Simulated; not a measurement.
Cubic perovskite CsPbF₃ was calculated with PBE-D4 (plane waves, PAW).

Settings: plane-wave cutoff 520 eV, scalar-relativistic PAW data made under PBE.

Computed at the level's own relaxed cell.

Question: Estimate the volume per atom and lattice constant a that the calculation returns.

Answer: 
volume per atom: 23.21 Å³/atom
lattice constant a: 4.877 Å

Note: the volume lies 7 % above that of the published cell.

Spin–orbit coupling is not included; it can shift volumes and moduli of such heavy elements.

Static lattice: no zero-point or thermal effects.
